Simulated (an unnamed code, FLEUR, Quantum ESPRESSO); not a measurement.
## LuAu₂ (I4/mmm, 3 atoms in the cell) computed with different codes at matched settings

Self-consistent single point, at a second geometry (lattice scaled by 0.98). First geometry:

```xyz
3
Lattice="-1.8225 1.8225 4.4487 1.8225 -1.8225 4.4487 1.8225 1.8225 -4.4487" Properties=species:S:1:pos:R:3 pbc="T T T"
Lu     0.0000     0.0000     0.0000
Au     0.0000     0.0000     5.9073
Au     0.0000     0.0000     2.9901
```

Shared settings, as the unnamed code writes them: kpoints.mp_grid.grid = 10 10 10; scf.occupations.method = gaussian; scf.occupations.width = 0.2 eV. Potentials and cutoffs stand in the table.

| code | model | ΔF from the first geometry (meV/atom) | pressure (GPa) | largest force (eV/Å) | cutoff |
|---|---|---|---|---|---|
| Quantum ESPRESSO | PBEsol, PSlibrary PAW (PBE) pseudopotentials | -1.2 | 3.83 | 0.096 | 50 Ry |
| FLEUR | PBEsol, all-electron FLAPW (FLEUR), scalar-relativistic valence | – | – | 0.209 | Kmax 3.9 1/bohr |
| unnamed code | PBEsol, PAW files made with PBE | 9.1 | 5.52 | 0.193 | default |

A dash marks a value that a program does not give, or that is left out as unsure.

On the unnamed code's run: spin-orbit coupling is off.

The spread over the programs that give each value: ΔF from the first geometry within 10.3 meV/atom; pressure within 1.69 GPa; largest force within 0.113 eV/Å. The programs don't treat the same electrons: Quantum ESPRESSO's Lu potential keeps the filled 4f shell in the frozen core (33 valence electrons in the cell), while FLEUR has it in the valence (59). The spread is thus not one of the codes alone.

FLEUR treats all electrons, but the usual bases taken here (sphere radii, linearisation, local orbitals, empty states) were not tested for convergence, so the values are no reference for the others. The unnamed code's pressure is given at a fixed set of plane waves, as the other plane-wave codes print theirs; with its correction for the finite basis it is 5.58 GPa.

The starting cell comes from a database of computed structures (which also holds hypothetical and non-ambient phases and stackings), without a prior relaxation at this level. For this run, on top of that: lattice scaled by 0.98.

Left out of this page: SIESTA (unsound by tests on forces, stress, charge or solver warnings).

Keys are those of the unnamed code.
